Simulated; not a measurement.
Bader charge (e) of the atoms of the slab's upper half, from the top down, for a constructed model of the (111) surface of fcc Al, a layer of Ir in place of the third plane (bottom of the slab: a bare face, its two planes held).

Level of theory: PBE (plane waves to 420 eV, PAW).

Model: 6-atom slab, 11.9 Å thick at the start with caps and adatoms (thin: gaps and levels are the slab's own), 15x15x1 mesh, Fermi-Dirac 0.1 eV, dipole correction, 2 atoms held, the rest relaxed; symmetry of the start imposed; no spin, no spin-orbit, no U. In PBE it is, or lies within 0.01 eV a 1x1 cell of, the lowest of the 2 structures of its composition computed so far; subsurface sites and larger cells were not tried.

### Question
The atoms and their depths (Å) are Al6 0.00, Al5 2.34, Ir4 4.35. Give the Bader charge (e) of each.

### Answer
Al6 -0.06, Al5 1.12, Ir4 -2.13.
